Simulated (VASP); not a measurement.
CdF2: energy against strain

CdF2 (fluorite, Fm-3m, 13.810 Å³/atom and stress up to 0.23 GPa in the relaxed cell, cube axes along x, y and z) under an equal strain ε along x and y, with z held. PBE in VASP (plane waves, PAW), 600 eV, 10×10×10 Γ-centred mesh, Gaussian smearing 0.05 eV; ions are relaxed, or left where forces stay under 0.02 eV/Å, within the symmetry of each cell. Against the start cell, which lies near the measured one, the relaxed cell differs by 5.8 % in volume; the values below rest on it.

Here s stands for strain and y for E less E0.

```csv
strain (%),E less E0 (meV/atom)
-1.50,5.08
-1.00,2.36
-0.50,0.66
0.00,0.00
0.50,0.27
1.00,1.47
1.50,3.57
3.00,?
```

Fit y of the 7 rows that show it with a parabola. Least squares gives y = -0.011 - 0.4786·s + 1.9267·s². Residuals (row less fit): 0.038, -0.034, -0.050, 0.011, 0.039, 0.033, -0.036; standard error 0.048 (degrees of freedom: 4). Twice the quadratic coefficient over the volume, 2 × 1.9267 meV × 10⁴ × 0.1602 / 13.810 Å³, is the elastic constants 2(C11 + C12) = 447 ± 5 GPa (± standard error of the fit, which holds the terms cut off).

Estimate the missing y (s = 3.00); what did the run itself give?

y = -0.011 - 0.4786 × 3.0 + 1.9267 × 3.0² = 15.893 meV/atom. The calculation gives 14.89 meV/atom, 1.003 meV/atom below the prediction (6.7 % of the range of y in the table). The row lies outside the fitted rows, so this is an extrapolation. From the scatter of the fitted rows alone, a prediction at this place has a standard error of 0.183 meV/atom, so the miss is 5.5 times that.

A polynomial of degree 3 through the 12 other runs of the series gives 14.84 there, so most of the miss is curvature that the fit leaves out. Rows are the converged runs of the series near zero and its far end, less any whose ions stayed unrelaxed beside relaxed ones; series whose fitted rows scatter by over a few per cent of the range, as at a crossing or softening among them, aren't shown in this form. Most that stay on the fit to the last digits aren't either.
